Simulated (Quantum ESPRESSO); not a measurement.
Output of a Quantum ESPRESSO run (abridged):

```
     file Lu.pbe-spdn-rrkjus_psl.1.0.0.UPF: wavefunction(s)  5P renormalized
     file Cd.pbe-n-rrkjus_psl.1.0.0.UPF: wavefunction(s)  4D renormalized
     file Ni.pbe-n-rrkjus_psl.1.0.0.UPF: wavefunction(s)  3D renormalized

     Message from routine setup:
     using ibrav=0 with symmetry is DISCOURAGED, use correct ibrav instead
     G-vector sticks info
     --------------------
     sticks:   dense  smooth     PW     G-vecs:    dense   smooth      PW
     Sum        3415    1135    337               131019    25125    4015

     bravais-lattice index     =            0
     lattice parameter (alat)  =       9.0749  a.u.
     unit-cell volume          =     528.4550 (a.u.)^3
     number of atoms/cell      =            6
     number of atomic types    =            3
     number of electrons       =        63.00
     number of Kohn-Sham states=           38
     kinetic-energy cutoff     =      50.0000  Ry
     charge density cutoff     =     600.0000  Ry
     scf convergence threshold =      1.0E-10
     mixing beta               =       0.4000
     number of iterations used =            8  plain     mixing
     Exchange-correlation= PBESOL
                           (   1   4  10   8   0   0   0)

     crystal axes: (cart. coord. in units of alat)
               a(1) = (   0.000000   0.707107   0.707107 )
               a(2) = (   0.707107   0.000000   0.707107 )
               a(3) = (   0.707107   0.707107   0.000000 )

     reciprocal axes: (cart. coord. in units 2 pi/alat)
               b(1) = ( -0.707107  0.707107  0.707107 )
               b(2) = (  0.707107 -0.707107  0.707107 )
               b(3) = (  0.707107  0.707107 -0.707107 )

     ./Lu.pbe-spdn-rrkjus_psl.1.0.0.UPF
     Pseudo is Ultrasoft + core correction, Zval = 11.0
     Using radial grid of 1271 points,  6 beta functions with:
     Q(r) pseudized with 0 coefficients

     ./Cd.pbe-n-rrkjus_psl.1.0.0.UPF
     Pseudo is Ultrasoft + core correction, Zval = 12.0
     Using radial grid of 1239 points,  6 beta functions with:
     Q(r) pseudized with 0 coefficients

     ./Ni.pbe-n-rrkjus_psl.1.0.0.UPF
     Pseudo is Ultrasoft + core correction, Zval = 10.0
     Using radial grid of 1195 points,  6 beta functions with:
     Q(r) pseudized with 0 coefficients

     atomic species   valence    mass     pseudopotential
     Lu               11.00   174.96680     Lu( 1.00)
     Cd               12.00   112.41400     Cd( 1.00)
     Ni               10.00    58.69340     Ni( 1.00)

     24 Sym. Ops. (no inversion) found

   Cartesian axes

     site n.     atom                  positions (alat units)
         1        Lu     tau(   1) = (   1.0606602   1.0606602   1.0606602  )
         2        Cd     tau(   2) = (   0.0000000   0.0000000   0.0000000  )
         3        Ni     tau(   3) = (   0.5293967   0.5293967   0.5293967  )
         4        Ni     tau(   4) = (   0.5293967   0.8848169   0.8848169  )
         5        Ni     tau(   5) = (   0.8848169   0.8848169   0.5293967  )
         6        Ni     tau(   6) = (   0.8848169   0.5293967   0.8848169  )

     number of k points=    10  Gaussian smearing, width (Ry)=  0.0100
                       cart. coord. in units 2pi/alat
        k(    1) = (   0.0000000   0.0000000   0.0000000), wk =   0.0160000
        k(    2) = (   0.1414214   0.1414214  -0.1414214), wk =   0.1280000
        k(    3) = (   0.2828427   0.2828427  -0.2828427), wk =   0.1280000
   [... 7 lines left out ...]

     Dense  grid:   131019 G-vectors     FFT dimensions: (  72,  72,  72)

     Smooth grid:    25125 G-vectors     FFT dimensions: (  45,  45,  45)

     Initial potential from superposition of free atoms

     starting charge      62.9786, renormalised to      63.0000

     Self-consistent Calculation

     iteration #  1     ecut=    50.00 Ry     beta= 0.40
     Davidson diagonalization with overlap
     ethr =  1.00E-02,  avg # of iterations =  2.0

     Threshold (ethr) on eigenvalues was too large:
     Diagonalizing with lowered threshold

     Davidson diagonalization with overlap
     ethr =  9.55E-04,  avg # of iterations =  2.0

     total energy              =    -625.35611255 Ry
     estimated scf accuracy    <       0.53684209 Ry

     iteration #  2     ecut=    50.00 Ry     beta= 0.40
     Davidson diagonalization with overlap
     ethr =  8.52E-04,  avg # of iterations =  3.0

     total energy              =    -625.37395921 Ry
     estimated scf accuracy    <       2.12218462 Ry

     iteration #  3     ecut=    50.00 Ry     beta= 0.40
     Davidson diagonalization with overlap
     ethr =  8.52E-04,  avg # of iterations =  2.0

     total energy              =    -625.58076435 Ry
     estimated scf accuracy    <       0.01553897 Ry

   [... 8 blocks of this kind left out ...]

     iteration # 12     ecut=    50.00 Ry     beta= 0.40
     Davidson diagonalization with overlap
     ethr =  1.52E-11,  avg # of iterations =  2.0

     total energy              =    -625.59041929 Ry
     estimated scf accuracy    <          1.4E-09 Ry

     iteration # 13     ecut=    50.00 Ry     beta= 0.40
     Davidson diagonalization with overlap
     ethr =  2.17E-12,  avg # of iterations =  2.4

     End of self-consistent calculation

          k = 0.0000 0.0000 0.0000 (  3143 PWs)   bands (ev):

   -40.1819 -11.0857 -11.0857 -11.0857   5.6218   5.9536   5.9536   5.9536
     5.9673   5.9673  10.0470  11.0677  11.0677  11.0677  11.5135  11.5135
    11.5135  11.9493  11.9493  13.7222  13.7222  13.7222  13.8051  13.8051
    13.8051  13.8053  13.8053  14.6247  14.6247  14.6247  14.9176  14.9176
    14.9176  15.1396  16.3118  16.3118  19.1572  19.7971

          k = 0.1414 0.1414-0.1414 (  3146 PWs)   bands (ev):

   -40.1818 -11.0932 -11.0860 -11.0860   5.8869   5.9177   5.9177   5.9977
     5.9977   6.1418  10.0495  10.8382  11.1390  11.1390  11.4595  11.7173
    11.7173  12.0570  12.0570  13.2811  13.4020  13.4020  13.5887  13.5887
    13.6479  13.7886  13.8604  13.8604  14.1492  14.1492  14.9175  15.1233
    15.1233  15.4179  16.8461  16.8461  19.4306  19.7377

   [... 8 blocks of this kind left out ...]

     the Fermi energy is    14.5584 ev

!    total energy              =    -625.59041929 Ry
     estimated scf accuracy    <          5.8E-11 Ry
     smearing contrib. (-TS)   =      -0.00398064 Ry
     internal energy E=F+TS    =    -625.58643864 Ry

     The total energy is F=E-TS. E is the sum of the following terms:
     one-electron contribution =     -67.10118830 Ry
     hartree contribution      =     113.50907498 Ry
     xc contribution           =    -243.93016542 Ry
     ewald contribution        =    -428.06415990 Ry

     convergence has been achieved in  13 iterations

     Forces acting on atoms (cartesian axes, Ry/au):

     atom    1 type  1   force =     0.00000000    0.00000000    0.00000000
     atom    2 type  2   force =     0.00000000    0.00000000    0.00000000
     atom    3 type  3   force =     0.00056696    0.00056696    0.00056696
     atom    4 type  3   force =     0.00056696   -0.00056696   -0.00056696
     atom    5 type  3   force =    -0.00056696   -0.00056696    0.00056696
     atom    6 type  3   force =    -0.00056696    0.00056696   -0.00056696

     Total force =     0.001964     Total SCF correction =     0.000006

          total   stress  (Ry/bohr**3)                   (kbar)     P=       37.65
   0.00025596  -0.00000000  -0.00000000           37.65       -0.00       -0.00
  -0.00000000   0.00025596   0.00000000           -0.00       37.65        0.00
   0.00000000   0.00000000   0.00025596            0.00        0.00       37.65

   JOB DONE.
```

Task: What input produced this log?

Result: Other spellings and defaults could give the same log, and not every line can be read from it. The input that was run (DFT, PBEsol, plane waves, PSlibrary ultrasoft (PBE) pseudopotentials):

```fortran
&control
   calculation = 'scf'
   prefix = 'lucdni4'
   outdir = './out'
   pseudo_dir = './'
   tprnfor = .true.
   tstress = .true.
/
&system
   ibrav = 0
   nat = 6
   ntyp = 3
   ecutwfc = 50
   ecutrho = 600
   occupations = 'smearing'
   smearing = 'gauss'
   degauss = 0.0099958
   input_dft = 'pbesol'
/
&electrons
   conv_thr = 1e-10
   mixing_beta = 0.4
/
ATOMIC_SPECIES
Lu   174.9668  Lu.pbe-spdn-rrkjus_psl.1.0.0.UPF
Cd   112.4140  Cd.pbe-n-rrkjus_psl.1.0.0.UPF
Ni    58.6934  Ni.pbe-n-rrkjus_psl.1.0.0.UPF
CELL_PARAMETERS bohr
   0.0000000000     6.4169108761     6.4169108761
   6.4169108761     0.0000000000     6.4169108761
   6.4169108761     6.4169108761     0.0000000000
ATOMIC_POSITIONS crystal
Lu    0.7500000000    0.7500000000    0.7500000000
Cd    0.0000000000    0.0000000000    0.0000000000
Ni    0.3743400000    0.3743400000    0.3743400000
Ni    0.8769800000    0.3743400000    0.3743400000
Ni    0.3743400000    0.3743400000    0.8769800000
Ni    0.3743400000    0.8769800000    0.3743400000
K_POINTS automatic
5 5 5  0 0 0
```

The starting cell comes from a database of computed structures (which also holds hypothetical and non-ambient phases and stackings), without a prior relaxation at this level. Its lattice was rescaled by a random factor within 2.5 % of one. Spin polarisation is off. With a pressure of about 4 GPa the cell is away from its equilibrium volume at this level.
